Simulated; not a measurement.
Start of a relaxation of Zn(O,S) alloy cell Zn8O5S3 (wurtzite start), prepared with a machine-learned potential:

```xyz
64
Lattice="7.0008 -0.0001 0.0019 -0.0002 12.1103 -0.0020 0.0031 -0.0019 11.3365" Properties=species:S:1:pos:R:3 pbc="T T T"
Zn    -0.2002     2.1968    -0.2934
Zn    -0.1819     2.1149     5.5485
Zn     3.6850     2.2517     0.0901
Zn     3.6676     2.1524     5.8342
Zn     1.7790     4.9908    -0.3331
Zn     1.7747     4.7680     5.8575
Zn    -0.0063     7.7640    -0.0866
Zn    -0.1634     7.9204     5.6349
Zn     5.2310     5.0598    -0.2335
Zn     5.2027     5.0753     5.7505
Zn     3.5157     8.0419    -0.2934
Zn     3.7053     8.1551     5.8200
Zn     1.9856    10.9229     0.0986
Zn     1.9202    10.9779     5.8423
Zn     5.0312    11.2428    -0.2050
Zn     5.0700    11.2742     5.7837
Zn     1.9179     0.8846     2.5728
Zn     1.9659     0.9127     8.3525
Zn     5.0558     1.1249     3.0428
Zn     5.0303     0.9281     8.5804
Zn     3.4993     3.8197     3.0893
Zn     3.5397     3.9930     8.4850
Zn     1.5918     7.1331     2.7190
Zn     1.9715     6.9376     8.5121
Zn     0.0098     4.0523     3.1486
Zn    -0.0204     4.3191     8.4728
Zn     5.4068     7.2129     2.9884
Zn     5.0616     6.9351     8.5534
Zn     3.3314    10.1775     3.1089
Zn     3.5111    10.0351     8.4714
Zn     7.1459     9.9867     2.5538
Zn     6.9872    10.3772     8.3300
S     -0.0407     2.0041     2.0753
S     -0.0350     2.0414     7.8717
O      3.5204     2.0415     2.1401
O      3.5423     2.0672     7.8282
S      1.7891     4.9556     2.0218
O      1.8311     4.9936     7.8845
O     -0.0208     8.0480     1.9924
S      0.0023     8.0510     7.9181
S      5.2164     5.0700     2.1413
O      5.1775     5.0565     7.8037
S      3.5294     8.1489     2.0435
O      3.5372     8.0730     7.8608
O      1.8150    11.0338     2.1135
O      1.8667    11.0742     7.8233
S      5.1846    11.1468     2.1154
O      5.1200    11.1587     7.8141
S      1.8155     1.0330     4.9500
S      1.8380     1.0429    10.6818
O      5.1692     1.0704     5.0730
O      5.1480     1.1087    10.5735
O      3.5480     4.0229     5.1499
O      3.5541     4.0674    10.5088
S      1.8410     6.9541     5.0492
O      1.8088     6.9745    10.5360
O     -0.0601     4.0962     5.1870
O     -0.0378     4.1655    10.4728
O      5.1818     6.9885     5.0513
O      5.2153     6.9931    10.5609
O      3.5601    10.0680     5.1564
O      3.5265    10.0127    10.4810
S      6.9503    10.1277     4.9432
S      6.9938    10.0422    10.6472
```

Calculation: PBE (plane waves to 420 eV, PAW). No spin–orbit coupling. Its k-point mesh 3×2×2, Fermi–Dirac width 0.01 eV.

Held fixed: nothing of the cell; free forces relaxed under 0.03 eV/Å.

Q: What does it relax into, and how much energy is released?

A: The energy falls by 0.207 eV, and the end has space group P1.

```xyz
64
Lattice="6.9800 0.0199 -0.0014 0.0345 12.0491 -0.0028 -0.0023 -0.0026 11.3320" Properties=species:S:1:pos:R:3 pbc="T T T"
Zn    -0.1594     2.1861    -0.2626
Zn    -0.1404     2.0607     5.5241
Zn     3.6784     2.2525     0.1364
Zn     3.6534     2.1331     5.8360
Zn     1.7915     4.9621    -0.3133
Zn     1.7748     4.7734     5.8483
Zn    -0.0020     7.7593    -0.0825
Zn    -0.1254     7.8744     5.6101
Zn     5.2391     5.0411    -0.1801
Zn     5.2129     5.0761     5.7281
Zn     3.5304     8.0152    -0.2725
Zn     3.6803     8.1011     5.8065
Zn     2.0242    10.8825     0.1129
Zn     1.8934    10.9291     5.8275
Zn     5.0518    11.2342    -0.1762
Zn     5.1194    11.2349     5.7706
Zn     1.9140     0.8866     2.5648
Zn     1.9659     0.9182     8.3575
Zn     5.0639     1.1247     3.0394
Zn     5.0562     0.9676     8.5890
Zn     3.4833     3.8439     3.1152
Zn     3.5416     3.9650     8.4945
Zn     1.6024     7.0638     2.6783
Zn     1.9343     6.9278     8.4920
Zn     0.0329     4.0197     3.1485
Zn    -0.0184     4.2548     8.4606
Zn     5.3595     7.1843     2.9629
Zn     5.0900     6.9239     8.5490
Zn     3.3304    10.1361     3.1667
Zn     3.5238    10.0014     8.4747
Zn     7.1242     9.9879     2.5277
Zn     6.9968    10.3319     8.3367
S     -0.0398     1.9888     2.0794
S     -0.0161     2.0129     7.8223
O      3.5198     2.0521     2.1661
O      3.5427     2.0481     7.8225
S      1.7787     4.9114     2.0081
O      1.8317     4.9677     7.8813
O     -0.0124     8.0061     2.0136
S     -0.0048     8.0152     7.8708
S      5.2224     5.0369     2.1646
O      5.1732     5.0433     7.7918
S      3.4839     8.1487     2.0386
O      3.5367     8.0284     7.8587
O      1.8280    10.9798     2.1184
O      1.8673    11.0270     7.8091
S      5.1307    11.1008     2.1221
O      5.1576    11.1261     7.8139
S      1.8524     1.0233     4.9167
S      1.8637     1.0431    10.6705
O      5.1705     1.0923     5.0485
O      5.1555     1.1313    10.5839
O      3.5618     4.0026     5.1388
O      3.5735     4.0586    10.5135
S      1.8467     6.9157     4.9848
O      1.8136     6.9410    10.5287
O     -0.0344     4.0497     5.1394
O     -0.0307     4.1359    10.4654
O      5.2065     6.9946     5.0064
O      5.2089     6.9571    10.5615
O      3.5621    10.0398     5.1709
O      3.5515     9.9974    10.4816
S      6.9518    10.0780     4.9001
S      6.9996    10.0431    10.6486
```
